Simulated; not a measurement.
**A computed series for Rh: response to strain**

Take Rh in the fcc (Cu type) structure (space group Fm-3m, No. 225; a = 3.8300 Å) as the base. Axes: x, y, z lie along the cube axes.

Strains are applied to the cell and any free atomic positions relax; under biaxial strain the out-of-plane vector relaxes too.

All numbers come from PBE, PAW, 420 eV (no SOC).

Notes on the quantities. pressure: mean of the normal stresses, compression positive; energy relative to the base: free energy F.

```json
[
 {"change": "base", "pressure": "0.0 GPa", "space group": "Fm-3m (No. 225)", "energy relative to the base": "0 meV/atom", "volume per atom": "14.05 Å³"},
 {"change": "biaxial strain −2.85 %, plane normal [001], relaxed out of plane", "pressure": "[?]", "space group": "I4/mmm (No. 139)", "energy relative to the base": "[?]", "volume per atom": "[?]"},
 {"change": "biaxial strain −2.06 %, plane normal [001], relaxed out of plane", "pressure": "6.7 GPa", "space group": "I4/mmm (No. 139)", "energy relative to the base": "+18 meV/atom", "volume per atom": "13.72 Å³"},
 {"change": "tensor shear ε_xy = +0.86 %", "pressure": "0.1 GPa", "space group": "Immm (No. 71)", "energy relative to the base": "+2.4 meV/atom", "volume per atom": "14.04 Å³"},
 {"change": "tensor shear ε_yz = +0.36 %", "pressure": "0.0 GPa", "space group": "Immm (No. 71)", "energy relative to the base": "+0.4 meV/atom", "volume per atom": "14.05 Å³"},
 {"change": "tensor shear ε_xz = +2.00 %", "pressure": "0.5 GPa", "space group": "Immm (No. 71)", "energy relative to the base": "+13 meV/atom", "volume per atom": "14.04 Å³"}
]
```

Complete the table.


- biaxial strain −2.85 %, plane normal [001], relaxed out of plane, pressure: 9.7 GPa
- biaxial strain −2.85 %, plane normal [001], relaxed out of plane, energy relative to the base: +35 meV/atom
- biaxial strain −2.85 %, plane normal [001], relaxed out of plane, volume per atom: 13.59 Å³

Without a gap, meshes like the base's 21×21×21 leave anisotropic stresses uncertain by several tenths of a GPa, and small strain energies with them. Stability against distortions was not tested. The final runs are not spin-polarised.
